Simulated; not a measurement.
**Element substitutions in GaN**

The parent structure is GaN in the wurtzite structure (space group P6_3mc, No. 186; a = 3.183 Å, c = 5.184 Å).

Each row replaces one element on all its sites; cell and atoms are relaxed.

Calculations: Kohn–Sham DFT with the r2SCAN functional, run with PAW and 500 eV plane waves, without spin-orbit coupling, earlier PAW set.

| variant | density | shortest interatomic distance | band gap |
|---|---|---|---|
| base | 6.11 g/cm³ | 1.946 Å | 2.35 eV |
| N → P | 4.13 g/cm³ | 2.358 Å | 1.74 eV |
| Ga → Ge | 5.34 g/cm³ | 1.946 Å | zero |
| N → C | 5.40 g/cm³ | 1.981 Å | zero |

No phonon test of stability was made. As relaxed here, GeN and GaC are hypothetical phases, not in the database extracts checked. For GaP in this form, whether it has been made was not checked. The final runs are not spin-polarised. GeN changed shape or symmetry markedly on relaxing and may have left the parent's structure type. This is not the structure that GaP has at room temperature and ambient pressure.
